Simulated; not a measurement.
Defect migration in zinc-blende GaN: interstitial H, charge state -1. Computed with PBE, PAW (plane waves to 420 eV).

Cell of 64 host sites held at the relaxed PBE lattice; one k-point at (0.250, 0.250, 0.250); Fermi-Dirac width 0.01 eV, spin-restricted; finite-size errors left in. Energies are static. The host's phase is taken as given; its stability against other phases was not computed. The charge state is imposed; whether it is stable for some Fermi level was not computed. H stays bonded to N, as a proton does, so the cell most likely holds H⁺ with two electrons in the conduction band, not a hydride ion. Sites that were not tried may lie lower. The start lies 0.063 eV above the lowest site run (PBE).

Barriers: single points on a 2×2×2 k-point mesh shifted by half a step at the bands' geometries.

The step: a concerted move, in which H travels most; the atom moves 1.22 Å along (0.25, -0.08, -0.07) of the unit cell; at the end the H atom sits in a stretched Ga–N bond; the moving atom starts with neighbours 3 Ga at 2.10; N at 1.05 Å and ends with Ga at 1.84; N at 1.02 Å.

Q: Estimate the migration barrier of this step that PBE, PAW returns for this input.

A: 0.035 eV forward and 0.097 eV backward. At the saddle the moving atom has neighbours Ga at 1.92, 2 Ga at 2.19; N at 1.04 Å. The saddle point's order was not checked, and it lies on a symmetry element of the cell, where a band can be held.
